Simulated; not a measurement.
Input:

```xyz
6
Lattice="2.8215 0.0000 0.0000 0.0000 2.8215 0.0000 0.0000 0.0000 18.9902" Properties=species:S:1:pos:R:3 pbc="T T T"
F      0.7054    -0.7054     7.4806
Li     2.1161     0.7054     7.5395
F      2.1161    -2.1161     9.4951
Li     3.5269    -0.7054     9.4951
F      3.5269    -3.5269    11.5096
Li     4.9376    -2.1161    11.4507
```

No spin polarisation.

Method: r2SCAN, PAW, cutoff 500 eV, spin-orbit coupling left out. Γ-centred 12×12×1 mesh, Fermi–Dirac width 0.05 eV. The cell is a slab with vacuum along z.

### Question
What is the computed band gap?

### Answer
7.69 eV. The lowest empty level is a free-electron-like state in the vacuum, not a LiF conduction state, so this gap and the direct one depend somewhat on the vacuum width.

### Question
Estimate the smallest direct gap.

### Answer
7.77 eV.

### Question
Predict the layer's space group (with vacuum).

### Answer
P4/mmm (No. 123).

### Question
What is the computed gap character?

### Answer
Indirect, X → Γ.

Stability against distortions was not tested. The cell was made from LiF in the rock salt structure (space group Fm-3m, No. 225) by this change: a free-standing slab of 3 layers (6 atoms, 2 a layer) is cut normal to the z axis, with 15 Å of vacuum and the in-plane cell held at bulk.
